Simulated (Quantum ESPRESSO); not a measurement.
A working Quantum ESPRESSO input for TiO2 (P2_1/c, 12 atoms in the cell) (DFT, PBEsol, plane waves, GBRV 1.5 ultrasoft (PBESOL) pseudopotentials):

```fortran
&CONTROL
   calculation = 'scf',
   prefix = 'TiO2',
   outdir = './work',
   pseudo_dir = './',
   tprnfor = .true.,
   tstress = .true.,
/
&SYSTEM
   ibrav = 0,
   nat = 12,
   ntyp = 2,
   ecutwfc = 50,
   ecutrho = 400,
   occupations = 'fixed',
   nbnd = 50,
/
&ELECTRONS
   conv_thr = 1.0d-9,
/
ATOMIC_SPECIES
Ti    47.8670  ti_pbesol_v1.4.uspp.F.UPF
O     15.9990  o_pbesol_v1.2.uspp.F.UPF
ATOMIC_POSITIONS {angstrom}
Ti    0.71986691    2.17865602    3.54192295
Ti    3.22994509    2.69322398    1.42466606
Ti    2.79850109    4.61459602    3.90796055
Ti    1.15131091    0.25728398    1.05862845
O     1.30916984    3.61673756    4.80154925
O     2.64064216    1.25514244    0.16503975
O     2.20919816    1.18079756    2.64833425
O     1.74061384    3.69108244    2.31825475
O     0.00388586    1.57376340    1.74605403
O     3.94592614    3.29811660    3.22053497
O     4.37737014    4.00970340    0.73724047
O    -0.42755814    0.86217660    4.22934853
K_POINTS {automatic}
3 3 3  0 0 0
CELL_PARAMETERS {angstrom}
   4.81270000     0.00000000     0.00000000
   0.00000000     4.87188000     0.00000000
  -0.86288800     0.00000000     4.96658900
```

The run converged in 17 iterations: free energy E − TS -10013.3915 eV; top of the valence band (on the code's own zero) 10.14 eV; gap on the k-point mesh 2.37 eV; pressure -3.62 GPa; largest force (vector length) 0.139 eV/Å. Each of these slips is then made, one at a time:

(1)
```diff
-ATOMIC_POSITIONS {angstrom}
+ATOMIC_POSITIONS {cartesian}
```

(2)
```diff
-Ti    47.8670  ti_pbesol_v1.4.uspp.F.UPF
+Ti    47.8670  ti_pbe_v1.4.uspp.F.UPF
```

Q: How does each altered input end?

A: 
(1) A value that the program does not know. The program stopped before any SCF iteration.
```
Error in routine read_cards (1):
unknown option for ATOMIC_POSITION: ATOMIC_POSITIONS {CARTESIAN}
```

(2) Potentials made for another functional. The program stopped before any SCF iteration.
```
Error in routine set_dft_from_name (4):
conflicting values for igcx
```

The starting cell comes from a database of computed structures (which also holds hypothetical and non-ambient phases and stackings), without a prior relaxation at this level. In the base run, with a pressure of about -4 GPa the cell is away from its equilibrium volume at this level.

Left out of this page: 2 runs of the series outside the window shown, repeating another row's setting, or not comparable; 1 run of the series stopped by limits of time or memory.
